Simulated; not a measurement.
## AlN under a change: x(Ga) = 0.25, 8 atoms, Amm2

Consider AlN in the zinc blende structure (space group F-43m, No. 216; a = 4.403 Å).

The other end (x = 1) is GaN in the zinc blende structure (space group F-43m, No. 216): 11.76 Å³/atom, gap 1.54 eV; this end may not be an ambient phase.

Modification: a fraction x = 0.25 of the Al sites is given to Ga, ordered in a cell of 8 atoms (starting symmetry Amm2) and fully relaxed.

All numbers come from PBE (PAW; 420 eV plane waves; no spin-orbit coupling). Γ-centred 11×7×7 mesh, Fermi–Dirac width 0.05 eV, for the changed cell.

The volume per atom goes up by 0.264 Å³ to 10.94 Å³ and the density grows by 0.73 g/cm³ (3.19 g/cm³ → 3.92 g/cm³). The shortest interatomic distance drops by 0.011 Å to 1.896 Å and the band gap falls by 0.17 eV, from 3.31 eV to 3.14 eV. The gap character (in this cell's own zone, which can be folded) is direct at Γ and the electron mass goes from 0.53 mₑ along k, 0.33 mₑ across (at X) to 0.26 mₑ along a, 0.24 mₑ along b, 0.36 mₑ along c (at Γ). The valence-band top at Γ (three highest levels, from the VBM) becomes 0.00, -0.08, -0.12 eV (base: 0.00, 0.00, 0.00 eV) and the mixing energy is +3 meV/atom. The bowing parameter b of this ordering, from Eg = [1−x] Eg[0] + x Eg[1] − b x [1−x], amounts to -1.5 eV and the mean first-shell distances comes out as Al–N 1.910 Å (end compound 1.907 Å), Ga–N 1.960 Å (end compound 1.970 Å).

Cost of the whole job for the changed cell (relaxation, final SCF and bands): very roughly 4 core-minutes.

Each cell is one ordered arrangement of few atoms, which overstates ordering effects compared with a random alloy. Masses are band curvatures over ±0.01 Å⁻¹ around the edge. Along k means along the line from Γ to the band edge. Stability against distortions was not tested. This is not the structure that AlN has at room temperature and ambient pressure. This is not the structure that GaN has at room temperature and ambient pressure. Labels are those of the standard path for the cell's own space group.
